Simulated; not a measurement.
## C54 TiSi2 (1 0 0) on silicon (0 0 1), 2 S added to 5 surface sites at each interface (film strained to the substrate, faces as cut)

A periodic stack without vacuum, C54 TiSi2 (1 0 0) on silicon (0 0 1), 2 S added to 5 surface sites at each interface (film strained to the substrate, faces as cut): substrate slab Si60, film Si32Ti16S4, surface cells [[-3, -1], [-1, -2]] and [[-2, -1], [0, -1]], film strained by +1.0 and +4.6 %, faces Si/Si and SiTi/SiTi as cut (like faces can put a slab off its formula).

The start was prepared with a machine-learned potential, and the result is one local minimum, with the in-plane cell held and forces under 0.04 eV/Å; the film can end far from its bulk form.

The numbers are results of PBE (plane waves to 420 eV, PAW), not measurements. Scalar-relativistic, without spin–orbit coupling; the runs are not spin-polarised; PBE gaps are too small against experiment. Its k-point mesh 3×3×1, Fermi–Dirac width 0.05 eV.

| Quantity | Result |
|---|---|
| interface area | 74.8 Å² |
| period | 27.25 Å |
| gaps between the outermost planes at the two interfaces | 0.74 and 0.82 Å |
| Si–Ti contacts across the interfaces within 1.22 times the sum of covalent radii | 10, mean 2.87 Å |
| Si–Si contacts across the interfaces within 1.22 times the sum of covalent radii | 6, mean 2.42 Å |
| S–Si contacts across the interfaces within 1.22 times the sum of covalent radii | 3, mean 2.22 Å |
| hole barrier (PBE) | 0.26 eV |
| electron barrier (PBE) | 0.34 eV |

```
CELL_PARAMETERS angstrom
      8.64692    -0.00494    -0.18800
     -0.00228     8.64293    -0.39003
     -1.20802    -4.70490    27.52375
ATOMIC_POSITIONS crystal
  Si 0.75898 0.53584 0.04800
  Si 0.36147 0.71808 0.04321
  Si 0.56438 0.11502 0.05081
  Si 0.16229 0.32332 0.04744
  Si 0.95316 0.90569 0.05050
  Si 0.60144 0.68940 0.00186
  Si 0.10221 0.70009 0.00167
  Si 0.36327 0.19570 0.00053
  Si 0.97756 0.45088 0.00244
  Si 0.72519 0.93781 0.00068
  Si 0.88098 0.28868 0.14616
  Si 0.48520 0.49032 0.14861
  Si 0.67298 0.88994 0.14929
  Si 0.27450 0.09104 0.14874
  Si 0.08853 0.68715 0.14940
  Si 0.67107 0.35920 0.09616
  Si 0.27904 0.55454 0.09710
  Si 0.45910 0.95458 0.09849
  Si 0.06823 0.14886 0.09546
  Si 0.87088 0.75456 0.10417
  Si 0.80406 0.65612 0.24836
  Si 0.40150 0.85921 0.24990
  Si 0.59980 0.25832 0.24846
  Si 0.20375 0.45760 0.24917
  Si 0.99810 0.05854 0.24777
  Si 0.59082 0.72457 0.19990
  Si 0.19127 0.92448 0.19939
  Si 0.39093 0.32387 0.19796
  Si 0.99497 0.51965 0.19822
  Si 0.78745 0.12592 0.19732
  Si 0.92014 0.42720 0.34777
  Si 0.52137 0.62738 0.35025
  Si 0.72702 0.02433 0.34865
  Si 0.32074 0.22546 0.34881
  Si 0.12277 0.83011 0.34980
  Si 0.70880 0.49241 0.29857
  Si 0.31158 0.69359 0.29988
  Si 0.51402 0.09282 0.29954
  Si 0.11129 0.29155 0.29838
  Si 0.91405 0.89147 0.29806
  Si 0.84369 0.80173 0.45247
  Si 0.45436 0.00285 0.45044
  Si 0.64352 0.38592 0.44569
  Si 0.22705 0.59211 0.44760
  Si 0.04826 0.20170 0.45090
  Si 0.63685 0.86217 0.39976
  Si 0.23702 0.06294 0.40086
  Si 0.42678 0.45916 0.39952
  Si 0.02345 0.66459 0.39808
  Si 0.83873 0.25873 0.39774
  Si 0.91733 0.48654 0.54670
  Si 0.52219 0.66699 0.53424
  Si 0.80060 0.23912 0.55611
  Si 0.40101 0.42729 0.54582
  Si 0.18114 0.97308 0.54319
  Si 0.75618 0.61547 0.49643
  Si 0.35618 0.82087 0.49275
  Si 0.56869 0.23580 0.50249
  Si 0.15358 0.43643 0.50390
  Si 0.95187 0.04360 0.50248
  Si 0.92557 0.90205 0.67252
  Si 0.46089 0.35654 0.64959
  Si 0.08384 0.35837 0.66267
  Si 0.48322 0.89587 0.59857
  Si 0.85977 0.17203 0.71275
  Si 0.37980 0.67188 0.71225
  Si 0.18079 0.15499 0.70810
  Si 0.68070 0.65594 0.71403
  Si 0.94165 0.44363 0.75288
  Si 0.43245 0.94422 0.75320
  Si 0.12209 0.93852 0.75269
  Si 0.61430 0.43933 0.75311
  Si 0.59858 0.88388 0.67764
  Si 0.29925 0.12630 0.62097
  Si 0.23510 0.55729 0.63689
  Si 0.69022 0.07930 0.62603
  Si 0.96222 0.99945 0.84156
  Si 0.44886 0.49429 0.83899
  Si 0.14092 0.50512 0.83786
  Si 0.64713 0.00227 0.83641
  Si 0.87212 0.27087 0.88260
  Si 0.37217 0.76472 0.88554
  Si 0.21537 0.28771 0.88154
  Si 0.73591 0.78383 0.88134
  Si 0.01875 0.51220 0.92309
  Si 0.51580 0.00606 0.91453
  Si 0.22826 0.07469 0.92623
  Si 0.62510 0.57915 0.91679
  Si 0.88788 0.72131 0.79728
  Si 0.38010 0.22204 0.79555
  Si 0.19790 0.71988 0.79533
  Si 0.69929 0.22428 0.79603
  Ti 0.26165 0.87575 0.66184
  Ti 0.76619 0.38139 0.66346
  Ti 0.01758 0.65484 0.70502
  Ti 0.51635 0.16484 0.70845
  Ti 0.27643 0.43897 0.74985
  Ti 0.78836 0.94154 0.75348
  Ti 0.98960 0.08161 0.61705
  Ti 0.52376 0.61411 0.62511
  Ti 0.30078 0.99896 0.83931
  Ti 0.80488 0.50170 0.84264
  Ti 0.05544 0.78353 0.88720
  Ti 0.55240 0.27662 0.88377
  Ti 0.32999 0.55224 0.93331
  Ti 0.80909 0.05311 0.92568
  Ti 0.04275 0.22285 0.79778
  Ti 0.53267 0.71995 0.79771
  S  0.82817 0.59531 0.62248
  S  0.08449 0.81090 0.58327
  S  0.49302 0.36614 0.97046
  S  0.04440 0.99091 0.96392
```
